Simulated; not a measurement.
A stack in vacuum: 2 layers of WS2, twisted by 32.2° from the antiparallel setting (WS2 trigonal-prismatic (1H)).

The numbers are results of PBE+D3(BJ) (plane waves to 420 eV, PAW), not measurements. Scalar-relativistic, without spin–orbit coupling; with elements this heavy it can move edges by tenths of an eV. Its k-point mesh 3×3×1, Fermi–Dirac width 0.01 eV. A dipole correction is on.

Task: Predict its spacing, binding and gap.

Result: 
- gap between facing atomic planes = 3.20 Å
- step of the vacuum level across the stack (top less bottom) = 0.00 eV
- interaction energy of the frozen layers = -27.6 meV/Å²
- interaction energy without the D3 term at this geometry = +6.7 meV/Å²
- PBE gap over the mesh and listed points off it = 1.60 eV
- valence and conduction edges under the vacuum level of the lower face = 5.38 and 3.78 eV
